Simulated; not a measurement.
The parent structure is HgS (space group P3_221, No. 154; a = 4.139 Å, c = 9.408 Å; made of chains). Axes: x lies along a and z along c of the hexagonal cell.

It is then changed as follows: biaxial strain −1.73 %, plane normal [001], relaxed out of plane (Cartesian); in-plane vectors clamped, the third vector and the atoms free.

Levels (PAW): PBEsol (420 eV, scalar-relativistic without spin-orbit coupling); r2SCAN (500 eV, no SOC); HSE06 (420 eV, no SOC).

At the geometry relaxed with PBEsol, these levels gave the following band gaps, in shuffled order: (a) 1.44 eV, (b) 1.10 eV, (c) 1.97 eV.

Task: Match each gap to its level.

Result: (a) r2SCAN; (b) PBEsol; (c) HSE06.

Single points use the geometry relaxed with PBEsol. The hybrid gap comes from the SCF mesh plus the semilocal run's edge points and a few special points and is an upper bound. With Hg present, leaving out spin-orbit coupling can change the band edges. Stability against distortions was not tested. No dispersion term is included in the PBEsol runs.
